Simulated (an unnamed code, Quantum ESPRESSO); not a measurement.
**One structure in several programs: CoGa (Pm-3m, 2 atoms in the cell)**

Zone-centre phonon calculation.

```yaml
crystal:
  lattice:
    - [2.88000, 0.00000, 0.00000]
    - [0.00000, 2.88000, 0.00000]
    - [0.00000, 0.00000, 2.88000]
  atoms:
    - { symbol: Ga, position: [0.50000, 0.50000, 0.50000] }
    - { symbol: Co, position: [0.00000, 0.00000, 0.00000] }
```

Shared settings, as the unnamed code writes them: kpoints.mp_grid.grid = 8 8 8; scf.occupations.method = fermi_dirac; scf.occupations.width = 0.1 eV. Potentials and cutoffs stand in the table.

```
code                                                                        model  highest zone-centre frequency (cm⁻¹)   cutoff
----------------  ---------------------------------------------------------------  ------------------------------------  -------
unnamed                                                    PBE, default PAW files                                   228  default
Quantum ESPRESSO  PBE, PseudoDojo standard norm-conserving (PBE) pseudopotentials                                   230   100 Ry
```

On the unnamed code's run: spin polarisation is off.

The spread over the programs that give each value: highest zone-centre frequency within 2.0 cm⁻¹.

The starting cell has typed, rounded lattice constants, without a prior relaxation at this level.

Keys are those of the unnamed code.
